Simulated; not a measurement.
## ZnSe under a change: holes 1.0×10^21 cm⁻³

Start from ZnSe in the zinc blende structure (space group F-43m, No. 216; a = 5.733 Å).

The change: hole doping at 1.0×10^21 cm⁻³ (0.0471 per cell), with a uniform compensating background at fixed cell and a 300 K Fermi–Dirac width.

The values are results of PBE, PAW, 420 eV (scalar-relativistic without spin-orbit coupling), not measurements. Settings: 23×23×23 k-points, 0.0259 eV Fermi–Dirac smearing.

| quantity | base | changed | shift |
|---|---|---|---|
| gap between the host's bands | 1.15 eV | 1.18 eV | +0.03 eV |
| gap character | direct at Γ | direct at Γ | – |
| valley order (the lowest conduction-band minima on the path, energy above the VBM, named in the base's zone) | Γ 1.15 eV; L along ⟨111⟩ 2.49 eV | Γ 1.18 eV; L along ⟨111⟩ 2.52 eV | – |
| Fermi level relative to the doped band's edge (positive inside the band; to 0.05 eV) | – | +0.15 eV | – |

Carriers are added with a uniform compensating background; total energy and stress of such cells depend on the potential's zero and are not compared. Relaxations can't break the symmetry they start with, and stability was not tested.
